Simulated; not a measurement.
Band-edge transport in semiconductors and insulators: PbI2 (R-3m) under several functionals (unnamed code with spin-orbit coupling). The PBE cell:

```yaml
crystal:
  lattice:
    - [2.27635, 1.31425, 7.05254]
    - [-2.27635, 1.31425, 7.05254]
    - [0.00000, -2.62850, 7.05254]
  atoms:
    - { symbol: Pb, position: [0.00000, 0.00000, 0.00000] }
    - { symbol: I, position: [0.75616, 0.75616, 0.75616] }
    - { symbol: I, position: [0.24384, 0.24384, 0.24384] }
```

| Functional | cell relaxed with | volume (Å³/atom) | band gap | electron conductivity mass | hole conductivity mass | Seebeck coefficient, n-type 1e19 cm⁻³ |
|---|---|---|---|---|---|---|
| PBE | PBE+d3bj | 42.20 | 1.41 eV | 0.41 mₑ | 0.69 mₑ | -221 μV/K |
| PBEsol | PBEsol+d3bj | 38.67 | 1.18 eV | 0.33 mₑ | 0.41 mₑ | -191 μV/K |

For the band gap, PBE gives 1.41 eV and PBEsol 1.18 eV: PBE lies 19 % above.

The PBE and PBEsol rows stand on cells whose volumes differ by 9.1 %, so the difference holds the effect of the cell as well as that of the functional.

Masses are for dilute carriers at 300 K, harmonic means over directions unless an axis is named. Seebeck coefficients are for the stated density at 300 K, with one relaxation time for all states and whether or not that doping can be reached.

Formula and space group known from diffraction (Crystallography Open Database), not checked to be the room-temperature form: PbI2 (R-3m). PBEsol with a dispersion correction tends to overbind, so the cell can be several per cent short, in bad cases over ten, which usually narrows a gap: PbI2 (R-3m).
